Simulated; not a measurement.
Consider NaCaF3 in the cubic perovskite structure (space group Pm-3m, No. 221; a = 4.372 Å; a hypothetical phase, not in the database extracts checked). Axes: x, y, z lie along the cube axes.

Modification: strain tensor (xx, yy, zz, yz, xz, xy) = (−0.15, +0.58, +0.35, −1.01, −1.84, +0.80) %, atoms relaxed at fixed cell.

Levels (PAW): PBEsol (420 eV, without spin-orbit coupling); r2SCAN (500 eV, no SOC); HSE06 (420 eV, no SOC).

One geometry, relaxed with PBEsol, under each level:

```csv
level,band gap,lowest conduction level above the VBM at special points,pressure
PBEsol,5.07 eV,Γ 5.07 eV; Y 7.18 eV; Z 7.19 eV; X 7.22 eV,-0.40 GPa
r2SCAN,[?],[?],[?]
HSE06,7.08 eV,Γ 7.08 eV; Y 9.19 eV; Z 9.20 eV,–
```

Problem. Give the withheld r2SCAN results.

Solution. 
- r2SCAN, band gap: 5.90 eV
- r2SCAN, lowest conduction level above the VBM at special points: Γ 5.90 eV; Y 8.03 eV; Z 8.04 eV; X 8.07 eV
- r2SCAN, pressure: -0.04 GPa

Single points use the geometry relaxed with PBEsol. Their cutoffs differ, which shifts pressures a little. HSE06 was sampled on its mesh, a few special points and the semilocal edge points, so its gap is an upper bound. No phonon test of stability was made. Many cubic perovskites are stable only at high temperature; tilts and polar distortions were not tested. Labels are those of the standard path for the cell's own space group.
